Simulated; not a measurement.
The parent structure is SrHfO3 in the cubic perovskite structure (space group Pm-3m, No. 221; a = 4.106 Å).

Now apply this change: cell and atoms relaxed at a pressure of 5 GPa.

Levels (PAW): PBEsol (420 eV, scalar-relativistic without spin-orbit coupling); PBEsol+SOC (420 eV, with spin-orbit coupling).

The geometry is relaxed with PBEsol.

| Property | Value |
|---|---|
| PBEsol lowest conduction level above the VBM at special points | Γ 3.77 eV; X 4.37 eV; R 6.31 eV; M 6.71 eV |

With PBEsol+SOC at the same geometry, the electron mass (degenerate bands, along [100]) amounts to 0.32, 0.73 mₑ (at Γ); the lowest conduction level above the VBM at special points becomes Γ 3.69 eV; X 4.37 eV; R 6.26 eV; M 6.61 eV (PBEsol: Γ 3.77 eV; X 4.37 eV; R 6.31 eV; M 6.71 eV); the hole mass (degenerate bands, along [100]) amounts to 0.87, 2.2 mₑ (at R).

Single points use the geometry relaxed with PBEsol. Differences between runs with and without spin-orbit coupling are approximate. With Hf present, leaving out spin-orbit coupling can change the band edges. The levels and masses belong to the bands next to the band gap. Load acts through the strain it causes; cell and atoms are relaxed under it. Masses are band curvatures over ±0.01 Å⁻¹ around the edge. No phonon test of stability was made. Competing high-pressure phases were not computed. Many cubic perovskites are stable only at high temperature; tilts and polar distortions were not tested.
